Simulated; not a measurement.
The reference is WC (space group P-6m2, No. 187; a = 2.913 Å, c = 2.835 Å; relaxed with 0.1 eV smearing).

Structures relaxed with DFT with r2SCAN, PAW potentials and a 500 eV plane-wave cutoff, no spin-orbit coupling.

Base:

Simulated powder pattern, Cu Kα, λ = 1.54184 Å (kinematic, ideal powder, no thermal factors, no anomalous dispersion; the 14 strongest lines at most, above 2 %, up to 2θ = 90°):

```tsv
2θ (°)	I/Imax (%)	hkl
31.55	42	(001)
35.59	100	(100)
48.29	96	(101)
63.92	22	(110)
65.88	6.7	(002)
73.04	25	(111)
75.36	12	(200)
77.19	23	(102)
83.98	20	(201)
```

Modification: an isotropic linear strain of +1.00 %, atoms relaxed at fixed cell.

Q: Where do the lines fall after the change?

A: 
Simulated powder pattern, Cu Kα, λ = 1.54184 Å (kinematic, ideal powder, no thermal factors, no anomalous dispersion; the 14 strongest lines at most, above 2 %, up to 2θ = 90°):

| 2θ (°) | I/Imax (%) | hkl |
|---|---|---|
| 31.23 | 42 | (001) |
| 35.23 | 100 | (100) |
| 47.78 | 97 | (101) |
| 63.22 | 22 | (110) |
| 65.15 | 6.7 | (002) |
| 72.20 | 26 | (111) |
| 74.49 | 12 | (200) |
| 76.28 | 23 | (102) |
| 82.96 | 20 | (201) |

The indices refer to the base's conventional cell; one index is shown for lines that coincide.

No phonon test of stability was made. All final runs are without spin polarisation.
